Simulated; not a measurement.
Rock-salt AlN is a high-pressure phase; at ambient pressure the stable form is wurtzite.

Evanescent states of AlN (Fm-3m, rock salt, 8 atoms a cell, 8.2 Å³ an atom) along a face diagonal of the cubic cell

Method: r2SCAN (plane waves, PAW).

The gap is the functional's own. No spin-orbit coupling. Mid-gap values are those at the computed energy nearest the middle.

Energies count from the valence-band top; κ is the least over a 10×4 mesh across the current.

| E (eV) | κ (1/Å) | where |
|---|---|---|
| 0.13 | 0.092 | Γ |
| 0.39 | 0.156 | Γ |
| 0.65 | 0.197 | Γ |
| 0.91 | 0.228 | Γ |
| 1.17 | 0.253 | Γ |
| 1.43 | ___ | Γ |
| 1.69 | ___ | Γ |
| 1.95 | ___ | Γ |
| 2.21 | ___ | Γ |
| 2.47 | ___ | Γ |
| 2.73 | ___ | Γ |
| 2.99 | ___ | Γ |
| 3.25 | ___ | Γ |
| 3.51 | ___ | Γ |
| 3.77 | ___ | Γ |
| 4.03 | 0.253 | Γ |
| 4.29 | 0.237 | Γ |
| 4.55 | 0.217 | Γ |
| 4.81 | 0.194 | Γ |
| 5.07 | 0.164 | Γ |
| 5.33 | 0.120 | Γ |

**Question.** Fill in the missing entries.

**Answer.** 
- 1.43, κ (1/Å): 0.273
- 1.69, κ (1/Å): 0.290
- 1.95, κ (1/Å): 0.303
- 2.21, κ (1/Å): 0.314
- 2.47, κ (1/Å): 0.313
- 2.73, κ (1/Å): 0.307
- 2.99, κ (1/Å): 0.299
- 3.25, κ (1/Å): 0.290
- 3.51, κ (1/Å): 0.279
- 3.77, κ (1/Å): 0.267
